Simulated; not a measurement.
**Thickness series in CdS**

The reference is CdS in the zinc blende structure (space group F-43m, No. 216; a = 5.878 Å). Axes: x, y, z lie along the cube axes.

Free-standing slabs (2 atom(s) a layer) normal to [110] with 15 Å of vacuum; in-plane cell held at bulk.

Method: r2SCAN (PAW; 500 eV plane waves; scalar-relativistic without spin-orbit coupling).

Notes on the quantities. excess energy per area of both faces: slab less bulk energy over the cell's area: twice a surface energy.

```tsv
change	gap character	excess energy per area of both faces	shortest interatomic distance
base	–	–	2.545 Å
1 layer	[?]	–	[?]
2 layers	direct at Γ	0.79 J/m²	2.460 Å
3 layers	direct at Γ	0.99 J/m²	2.460 Å
4 layers	direct at Γ	0.91 J/m²	2.467 Å
5 layers	direct at Γ	0.94 J/m²	2.460 Å
6 layers	direct at Γ	0.93 J/m²	2.463 Å
7 layers	direct at Γ	0.93 J/m²	2.461 Å
```

A single layer consists of separate flat zigzag chains in which each atom has only two neighbours, so it need not follow the trend of the thicker slabs.

Q: Estimate the withheld entries for the single layer.

A: 
- 1 layer, gap character: indirect, U → Γ
- 1 layer, shortest interatomic distance: 2.305 Å

Slab and bulk use different k-meshes, which limits the precision of the excess energy. Whether these cells are dynamically stable was not tested. Labels are those of the standard path for the cell's own space group. In the single layer's standard cell the vacuum lies along the second axis, so U is the corner of the in-plane Brillouin zone.
